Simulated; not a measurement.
**ZnSiP2: response to strain**

Consider ZnSiP₂ in the chalcopyrite structure (space group I-42d, No. 122).

```xyz
8
Lattice="-2.6532 2.6532 5.1899 2.6532 -2.6532 5.1899 2.6532 2.6532 -5.1899" Properties=species:S:1:pos:R:3 pbc="T T T"
Zn     0.0000     0.0000     0.0000
Zn     0.0000     2.6532     2.5949
Si     0.0000     0.0000     5.1899
Si     2.6532     0.0000     2.5949
P      1.2580     1.3266     6.4874
P      1.3266    -1.2580     3.8924
P      1.3952     1.3266     1.2975
P      1.3266     3.9112    -1.2975
```

Cartesian axes are those of the cell as printed.

Strains are applied to the cell and any free atomic positions relax.

All numbers come from plane-wave PAW DFT at the LDA level (unnamed code 420 eV), without spin-orbit coupling.

Candidates:
(a) tensor shear ε_xz = +0.80 %
(b) tensor shear ε_xz = +1.60 %
(c) tensor shear ε_xz = +1.20 %
(d) tensor shear ε_xz = +2.00 %

Before the change:

- Band gap = 1.11 eV

**Question.** Order them by band gap, highest first.

**Answer.** (a) tensor shear ε_xz = +0.80 % (1.08 eV), (c) tensor shear ε_xz = +1.20 % (1.05 eV), (b) tensor shear ε_xz = +1.60 % (1.01 eV), (d) tensor shear ε_xz = +2.00 % (0.94 eV)

Whether these cells are dynamically stable was not tested.
